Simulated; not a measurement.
GaAs/Al0.875Ga0.125As zinc blende (001) superlattice on GaAs (the alloy is one fixed pattern in a 16-atom cell, repeated, and so ordered), space group Pmm2.

GaAs/Al0.875Ga0.125As zinc blende (001) superlattice on GaAs (the alloy is one fixed pattern in a 16-atom cell, repeated, and so ordered): a = b = 8.128 Å, c = 34.365 Å, α = β = γ = 90.00°; each period holds 6 monolayers of GaAs and 6 of the alloy

Calculation: PBE (plane waves to 420 eV, PAW). No spin–orbit coupling; PBE gaps are too small against experiment. Its k-point mesh 4×4×1, Fermi–Dirac width 0.01 eV.

Problem. List the levels next to the gap at Γ of this cell's own (folded) zone, from the top of the valence band (the table ends after a fixed count of bands, which can cut a degenerate set).

Solution. 
| band | E − E_v (eV) |
|---|---|
| v4 | -0.327 |
| v3 | -0.054 |
| v2 | 0.000 |
| v1 | 0.000 |
| c1 | 0.685 |
| c2 | 1.068 |
| c3 | 1.201 |
| c4 | 1.207 |
